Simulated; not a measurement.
A geometry from early in the relaxation of a constructed model of the (111)A surface of 3C silicon carbide, Si-terminated, (√3x√3)R30° Sb adatom at T4 (bottom of the slab: 3 H on 3 bottom sites).

Host crystal: 3C silicon carbide, with a band gap (PBE, scalar-relativistic without spin-orbit coupling).

```
CELL_PARAMETERS angstrom
      4.64569     2.68219     0.00000
     -4.64569     2.68219     0.00000
      0.00000     0.00000    27.50000
ATOMIC_POSITIONS crystal
  C  0.00000 0.00000 0.33680
  C  0.33333 0.66667 0.33680
  C  0.66667 0.33333 0.33680
  Si 0.00000 0.33333 0.35979
  Si 0.33333 0.00000 0.35979
  Si 0.66667 0.66667 0.35979
  C  0.00000 0.33296 0.42867
  C  0.33296 0.00000 0.42867
  C  0.66704 0.66704 0.42867
  Si 0.00000 0.66609 0.45156
  Si 0.33391 0.33391 0.45156
  Si 0.66609 0.00000 0.45156
  C  0.00000 0.66421 0.52042
  C  0.33579 0.33579 0.52042
  C  0.66421 0.00000 0.52042
  Si 0.00000 0.00000 0.54125
  Si 0.33333 0.66667 0.54396
  Si 0.66667 0.33333 0.54396
  C  0.00000 0.00000 0.60842
  C  0.33333 0.66667 0.61351
  C  0.66667 0.33333 0.61351
  Si 0.00000 0.32703 0.63545
  Si 0.32703 0.00000 0.63545
  Si 0.67297 0.67297 0.63545
  H  0.00000 0.00000 0.29625
  H  0.33333 0.66667 0.29626
  H  0.66667 0.33333 0.29626
  Sb 0.00000 0.00000 0.71138
```

Slab: 28 atoms, 11.2 Å thick at the start with caps and adatoms (thin: gaps and levels are the slab's own); k 6x6x1, smearing 0.025 eV, dipole-corrected; one frame; start symmetry kept, larger cells not searched; no spin, no spin-orbit, no U.

Question: Which of the free atoms feel forces over three tenths of the largest in PBE run with an electronic-structure code, and what are they? Held atoms (counted from 1): 1, 2, 3, 4, 5, 6.

Answer: 

```tsv
atom	Fx (eV/Å)	Fy	Fz
C19	0.00	0.00	-1.78
Si22	0.82	-0.47	0.05
Si23	-0.82	-0.47	0.05
Si24	0.00	0.94	0.05
C20	0.00	0.00	0.76
C21	0.00	0.00	0.76
Sb28	0.00	0.00	0.76
```
